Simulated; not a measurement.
zinc blende GaP, (001) cell, strained to GaP +2.0% (held in plane at the lattice of GaP strained by +2 %): strain +2.01 and +2.01 % in plane, -1.72 % along the normal after relaxing.

```
CELL_PARAMETERS angstrom
      3.97177     0.00000     0.00000
      0.00000     3.97177     0.00000
      0.00000     0.00000     5.41173
ATOMIC_POSITIONS crystal
  Ga 0.00000 0.00000 0.00000
  P  0.50000 0.00000 0.25000
  Ga 0.50000 0.50000 0.50000
  P  0.00000 0.50000 0.75000
```

Values marked by level come from PBE (plane waves to 420 eV, PAW); r2SCAN (plane waves to 500 eV, PAW); PBE with spin-orbit coupling (plane waves to 420 eV, PAW); HSE06 (plane waves to 420 eV, PAW); HSE06 with spin-orbit coupling (plane waves to 420 eV, PAW). Geometries and values that name no level are of the first. Values not marked SOC have no spin–orbit coupling; PBE gaps are too small against experiment. Its k-point mesh 8×8×6, Fermi–Dirac width 0.01 eV. HSE06 ran on meshes of its own (5×5×4, 4×4×3); its edges and gaps are taken over the mesh and over extra points off it, mostly where PBE has its edges.

All levels ran on one geometry.

```tsv
level	mesh	gap (eV)	valence edge over the mean potential (eV)	conduction edge (eV)
PBE	8×8×6	1.26	3.29	4.55
r2SCAN	8×8×6	1.57	3.11	4.67
HSE06	5×5×4	(withheld)	(withheld)	(withheld)
PBE+SOC	8×8×6	1.25	3.29	4.55
HSE06+SOC	4×4×3	(withheld)	(withheld)	(withheld)
```

**Question.** Fill in the missing entries.

**Answer.** 
- HSE06, gap (eV): 2.04
- HSE06, valence edge over the mean potential (eV): 2.87
- HSE06, conduction edge (eV): 4.92
- HSE06+SOC, gap (eV): 2.09
- HSE06+SOC, valence edge over the mean potential (eV): 2.89
- HSE06+SOC, conduction edge (eV): 4.98
